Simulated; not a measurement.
A computed series for Na: response to strain

Take Na in the bcc (W type) structure (space group Im-3m, No. 229; a = 4.199 Å; relaxed with 0.1 eV smearing) as the base.

Strains are applied to the cell and any free atomic positions relax.

Calculations: PBE (PAW; 420 eV plane waves; scalar-relativistic without spin-orbit coupling).

```json
[
 {"isotropic strain (%)": "-3", "pressure (GPa)": "0.8"},
 {"isotropic strain (%)": "-2.5", "pressure (GPa)": "0.7"},
 {"isotropic strain (%)": "-2", "pressure (GPa)": "0.5"},
 {"isotropic strain (%)": "-1", "pressure (GPa)": "0.2"},
 {"isotropic strain (%)": "0", "pressure (GPa)": "0.0"},
 {"isotropic strain (%)": "0.5", "pressure (GPa)": "?"},
 {"isotropic strain (%)": "1.5", "pressure (GPa)": "-0.3"},
 {"isotropic strain (%)": "2", "pressure (GPa)": "-0.4"},
 {"isotropic strain (%)": "3", "pressure (GPa)": "-0.6"}
]
```

### Question
Fit P = P₀ − Bδ + Cδ² with δ = (1 + ε)³ − 1 to the rows shown and predict the withheld row.

### Answer
Least squares on the printed values gives P₀ = 0.0 GPa, B = 7.80 GPa, C = 17.3 GPa (largest residual 0.0 GPa); this predicts -0.1 GPa, and the run gives -0.1 GPa, in agreement.

Whether these cells are dynamically stable was not tested.
